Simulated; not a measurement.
# A computed series for PtS2: response to strain

The parent structure is PtS2 in the CdI2 type structure (space group P-3m1, No. 164; a = 3.560 Å, c = 4.382 Å; layered; relaxed with 0.1 eV smearing).

At this level the layers are drawn much too close together: c is far shorter than measured, and the crystal comes out a metal, where real PtS2 is a semiconductor. The strain energies are those of this collapsed structure.

Strains are applied to the cell and any free atomic positions relax.

Calculations: PBEsol-D3(BJ)/PAW, spin-orbit coupling left out.

Candidates:
(a) isotropic strain −1.00 %
(b) isotropic strain +1.50 %
(c) isotropic strain +2.50 %
(d) isotropic strain −2.50 %

Notes on the quantities. energy relative to the base: free energy F.

Order them by energy relative to the base, highest first.

(d) isotropic strain −2.50 % (+33 meV/atom), (c) isotropic strain +2.50 % (+27 meV/atom), (b) isotropic strain +1.50 % (+10 meV/atom), (a) isotropic strain −1.00 % (+5.0 meV/atom)

No phonon test of stability was made. All final runs are without spin polarisation.
